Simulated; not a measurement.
```yaml
crystal:
  lattice:
    - [0.00000, 4.40238, 4.40238]
    - [4.40238, 0.00000, 4.40238]
    - [4.40238, 4.40238, 0.00000]
  atoms:
    - { symbol: Zn, position: [0.00000, 0.00000, 0.00000] }
    - { symbol: Zn, position: [0.00000, 0.00000, 0.50000] }
    - { symbol: Zn, position: [0.00000, 0.50000, 0.00000] }
    - { symbol: Ti, position: [0.00000, 0.50000, 0.50000] }
    - { symbol: Zn, position: [0.50000, 0.00000, 0.00000] }
    - { symbol: Zn, position: [0.50000, 0.00000, 0.50000] }
    - { symbol: Zn, position: [0.50000, 0.50000, 0.00000] }
    - { symbol: Zn, position: [0.50000, 0.50000, 0.50000] }
    - { symbol: O, position: [0.23228, 0.26772, 0.26772] }
    - { symbol: O, position: [0.23228, 0.26772, 0.73228] }
    - { symbol: O, position: [0.23228, 0.73228, 0.26772] }
    - { symbol: O, position: [0.25000, 0.75000, 0.75000] }
    - { symbol: O, position: [0.75000, 0.25000, 0.25000] }
    - { symbol: O, position: [0.76772, 0.26772, 0.73228] }
    - { symbol: O, position: [0.76772, 0.73228, 0.26772] }
    - { symbol: O, position: [0.76772, 0.73228, 0.73228] }
```

Method: PBE (plane waves to 420 eV, PAW). Spin–orbit coupling is left out; the runs are not spin-polarised. Its k-point mesh 5×5×5, Fermi–Dirac width 0.05 eV.

Task: Give the composition and order of this alloy cell, and its volume and bond lengths.

Result: A 16-atom cell of (Zn,Ti)O started in the rock salt structure, site fractions Zn 0.875, Ti 0.125, short-range order -0.14 in the first shell of the mixed sites (0 is random, a negative value favours unlike neighbours), space group Fm-3m at the end, an ordered arrangement that its symmetry holds.
* **volume per atom**: 10.67 Å³
* **O–Zn bonds**: 2.205 Å on average, from 2.201 to 2.207 (36), without the six clearly longer bonds round the Zn atom that lies midway between Ti atoms
* **O–Ti bonds**: 2.045 Å on average, from 2.045 to 2.045 (6)
* **check of the structure type**: not passed: over a tenth of the atoms count other neighbours than the ideal type within 1.2 times their shortest bond (scaled by covalent radii), so no mixing enthalpy is given. The cutoff misses longer Zn–O contacts here: each metal atom still has six O neighbours, as in rock salt
